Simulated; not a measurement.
**CuNi3N: response to strain**

Take CuNi3N in the anti-perovskite structure (space group Pm-3m, No. 221; non-magnetic; a cell from a computed database, its experimental status unchecked) as the base.

```
CELL_PARAMETERS angstrom
      3.68430     0.00000     0.00000
      0.00000     3.68430     0.00000
      0.00000     0.00000     3.68430
ATOMIC_POSITIONS crystal
  Cu 0.00000 0.00000 0.00000
  Ni 0.00000 0.50000 0.50000
  Ni 0.50000 0.00000 0.50000
  Ni 0.50000 0.50000 0.00000
  N  0.50000 0.50000 0.50000
```

Cartesian axes are those of the cell as printed.

Strains are applied to the cell and any free atomic positions relax; under biaxial strain the out-of-plane vector relaxes too; under stress the whole cell relaxes.

Calculations: unnamed code, PBEsol, PAW, cutoff 420 eV, no spin-orbit coupling.

Notes on the quantities. energy relative to the base: free energy F; pressure: mean of the normal stresses, compression positive.

```json
[
 {"change": "base", "energy relative to the base": "0 meV/atom", "pressure": "0.0 GPa", "space group": "Pm-3m (No. 221)", "volume per atom": "10.00 Å³"},
 {"change": "biaxial strain −2.64 %, plane normal [001], relaxed out of plane", "energy relative to the base": "+21 meV/atom", "pressure": "9.1 GPa", "space group": "P4/mmm (No. 123)", "volume per atom": "9.67 Å³"},
 {"change": "biaxial strain +4.68 %, plane normal [111], relaxed out of plane", "energy relative to the base": "+27 meV/atom", "pressure": "-6.1 GPa", "space group": "R-3m (No. 166)", "volume per atom": "10.32 Å³"},
 {"change": "uniaxial stress, 0.5 GPa compression along z", "energy relative to the base": "0.0 meV/atom", "pressure": "–", "space group": "P4/mmm (No. 123)", "volume per atom": "10.00 Å³"},
 {"change": "tensor shear ε_yz = +0.55 %", "energy relative to the base": "+0.2 meV/atom", "pressure": "0.0 GPa", "space group": "Cmmm (No. 65)", "volume per atom": "10.00 Å³"}
]
```

Without a gap, meshes like the base's 13×13×13 leave anisotropic stresses uncertain by several tenths of a GPa, and small strain energies with them. Stability under load was not tested beyond the relaxation. Starting moments died away, wholly or in part, for the base; another magnetic solution may exist. All final runs are without spin polarisation.
